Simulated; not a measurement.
NbH₂ in the CdI2 type structure (space group P-3m1, No. 164)

```cif
data_H2Nb
_chemical_formula_sum 'Nb1 H2'
_space_group_name_H-M_alt 'P-3m1'
_space_group_IT_number 164
_space_group_name_Hall '-P 3 2"'
_cell_length_a 3.00541
_cell_length_b 3.00541
_cell_length_c 3.29397
_cell_angle_alpha 90.000
_cell_angle_beta 90.000
_cell_angle_gamma 120.000
loop_
_atom_site_label
_atom_site_type_symbol
_atom_site_symmetry_multiplicity
_atom_site_Wyckoff_symbol
_atom_site_fract_x
_atom_site_fract_y
_atom_site_fract_z
_atom_site_occupancy
Nb1 Nb 1 a 0.00000 0.00000 0.00000 1
H1 H 2 d 0.33333 0.66667 0.26195 1
```

Computed with PBE-D3(BJ)/PAW, without spin-orbit coupling. Settings: 18×18×14 k-points, 0.05 eV Fermi–Dirac smearing.

The volume per atom is 8.59 Å³ and the density is 6.12 g/cm³. The band gap is zero and the total energy comes out as -1528.192 eV/atom (σ→0; compares only within this code and set-up).

No symmetry-breaking start was tried, so stability is untested. The base is a generated model structure; NbH2 need not exist in this form.
